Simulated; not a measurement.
## Anti-perovskite Mn3GeN: ↑↓↑↓↑↓ start, q = (0, 1/2, 1/2), 10 atoms

Take Mn3GeN in the anti-perovskite structure (space group Pm-3m, No. 221; a = 3.765 Å; ferromagnetic; an idealised cubic cell; the known compound is a tetragonally distorted anti-perovskite at room temperature) as the base.

Modification: the moments start antiparallel in the pattern ↑↓↑↓↑↓ in a 10-atom cell (cell doubled with q = (0, 1/2, 1/2) in the reciprocal basis of the base), and the cell is relaxed again.

Level of theory: plane-wave PAW DFT at the PBE level (unnamed code 420 eV), no SOC. Γ-centred 12×9×9 mesh, Fermi–Dirac width 0.05 eV, for the changed cell.

| quantity | base | changed | shift |
|---|---|---|---|
| space group (of the atoms, moments ignored) | Pm-3m (No. 221) | Amm2 (No. 38) | – |
| shortest interatomic distance | 188.2 pm | 190.0 pm | +1.8 pm |
| energy relative to the base (σ→0) (to 0.01 eV only: unlike meshes or grids) | 0.00 eV/atom | -0.01 eV/atom | -0.01 eV/atom |
| band gap | zero | zero | – |
| magnetic state | ferromagnetic | antiferromagnetic (moments cancel) | – |
| largest site moment | 0.75 μB | 1.56 μB | +0.81 μB |

Final structure:

```yaml
crystal:
  lattice:
    - [3.79930, 0.00000, 0.00000]
    - [0.00000, 5.35451, 0.00000]
    - [0.00000, 0.00000, 5.38519]
  atoms:
    - { symbol: Ge, position: [0.00000, 0.00000, 0.99758] }
    - { symbol: Ge, position: [0.00000, 0.50000, 0.49758] }
    - { symbol: N, position: [0.50000, 0.00000, 0.49709] }
    - { symbol: N, position: [0.50000, 0.50000, 0.99709] }
    - { symbol: Mn, position: [0.00000, 0.00000, 0.48499] }
    - { symbol: Mn, position: [0.00000, 0.50000, 0.98499] }
    - { symbol: Mn, position: [0.50000, 0.26357, 0.26017] }
    - { symbol: Mn, position: [0.50000, 0.76357, 0.76017] }
    - { symbol: Mn, position: [0.50000, 0.73643, 0.26017] }
    - { symbol: Mn, position: [0.50000, 0.23643, 0.76017] }
```

The magnetic state is the one reached from the starting moments; the real material's order can differ, and small cells can't hold many antiferromagnetic ones. Stability against distortions was not tested.
